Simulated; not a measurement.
**Point defect Nb_Al in spinel MgAl2O4**

The numbers are results of PBE, PAW (plane waves to 420 eV), not measurements. The supercell holds 56 host sites (1×1×1 repeats of the unit cell), with a 2×2×2 Γ-centred k-point sampling for the final energies. Site at the start: the Al site. Finite-size correction: monopole term and site-potential alignment. Dielectric constants: PBE linear response of the host. A cell of this size leaves errors of a few tenths of an eV.  Spin–orbit coupling is left out. Each state is the lowest found from its start.

| charge | moment (μB) | point group | largest move off a lattice site (Å) | image correction with alignment (eV) | above the lowest spin state (eV) |
|---|---|---|---|---|---|
| +2 | not spin-polarised | D3d | 0.10 | 1.93 | 0.00 |
| +1 | 1.0 | near D3d | 0.15 | 0.70 | 0.00 |
| 0 | 2.0 | near D3d | 0.25 | 0.00 | 0.00 |
| 0† | not spin-polarised | – | 0.20 | 0.00 | 0.75 |
| −1 | 3.0 | D3d | 0.29 | -0.16 | 0.00 |
| −1 | 3.0 | D3d | 0.29 | -0.16 | 0.00 |

† A higher spin state that isn't settled.

Point groups are those of the whole cell at tolerances of 0.03 and 0.1 Å ("near" where only the looser one holds); none is given for unsettled states.

Starting moments that weren't kept: charge −1 began with 1 μB and ended with 3.0.

Transition levels above the valence-band maximum: ε(+2/+1) = 2.50 eV; ε(+1/0) = 3.58 eV; ε(0/−1) = 4.63 eV. On the lower envelope of the bound states, inside the gap: (+2/+1) at 2.50 eV; (+1/0) at 3.58 eV; (0/−1) at 4.63 eV.

Flagged in the runs: a doubtful potential alignment, a host whose relaxation on this sampling wasn't shown to rest.

All states together cost about 3 core-hours (a rough figure).
